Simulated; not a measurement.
## NaI, response to strain

Take NaI in the rock salt structure (space group Fm-3m, No. 225) as the base.

```xyz
2
Lattice="0.0000 3.2640 3.2640 3.2640 0.0000 3.2640 3.2640 3.2640 0.0000" Properties=species:S:1:pos:R:3 pbc="T T T"
Na     0.0000     0.0000     0.0000
I      3.2640     3.2640     3.2640
```

Cartesian axes are those of the cell as printed.

Strains are applied to the cell and any free atomic positions relax; under biaxial compression the out-of-plane vector relaxes too. In the rows with tensile strain, the height stayed at its starting guess, a contraction of half the in-plane strain, despite their label, so they give no relaxed ratio.

Level of theory: PBE (plane waves to 420 eV, PAW, no spin-orbit coupling).

Notes on the quantities. energy relative to the base: free energy F.

```csv
case,ratio −ε⊥/ε∥,energy relative to the base,band gap
base,–,0 meV/atom,3.58 eV
"biaxial strain −3.00 %, plane normal [001], relaxed out of plane",0.58,[?],[?]
"biaxial strain −2.50 %, plane normal [001], relaxed out of plane",0.58,+5.1 meV/atom,3.65 eV
"biaxial strain −1.50 %, plane normal [001], relaxed out of plane",0.57,+1.8 meV/atom,3.62 eV
"biaxial strain −1.00 %, plane normal [001], relaxed out of plane",0.57,+0.8 meV/atom,3.60 eV
"biaxial strain +0.50 %, plane normal [001], relaxed out of plane",–,+0.2 meV/atom,3.56 eV
"biaxial strain +1.00 %, plane normal [001], relaxed out of plane",–,+0.7 meV/atom,3.53 eV
"biaxial strain +1.50 %, plane normal [001], relaxed out of plane",–,+1.5 meV/atom,3.51 eV
"biaxial strain +2.00 %, plane normal [001], relaxed out of plane",–,+2.6 meV/atom,3.49 eV
"biaxial strain +2.50 %, plane normal [001], relaxed out of plane",–,+4.0 meV/atom,3.47 eV
```

**Question.** Some entries are withheld; estimate them.

**Answer.** 
- biaxial strain −3.00 %, plane normal [001], relaxed out of plane, energy relative to the base: +7.6 meV/atom
- biaxial strain −3.00 %, plane normal [001], relaxed out of plane, band gap: 3.67 eV

With I present, leaving out spin-orbit coupling can change the band edges. Stability against distortions was not tested.

The program is a first-principles code.
